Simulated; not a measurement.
KBr (rock salt), cut as (110) film, 2 layers, bare; geometry relaxed with PBE. The relaxation kept the symmetry of its start, so a lower minimum of less symmetry isn't excluded. The in-plane lattice is held at the bulk value. The smallest surface cell admits no reconstruction. With PBE the gap on the k-mesh of the run is 4.08 eV. k-points: Γ-centred 4×6×1 mesh; occupations: Fermi-Dirac, 0.020 eV; spin polarisation not allowed. Spin-orbit coupling is left out.

Problem. What gap does HSE06 run with an electronic-structure code give on the same geometry and mesh?

Solution. 5.15 eV, wider by 1.07 eV.
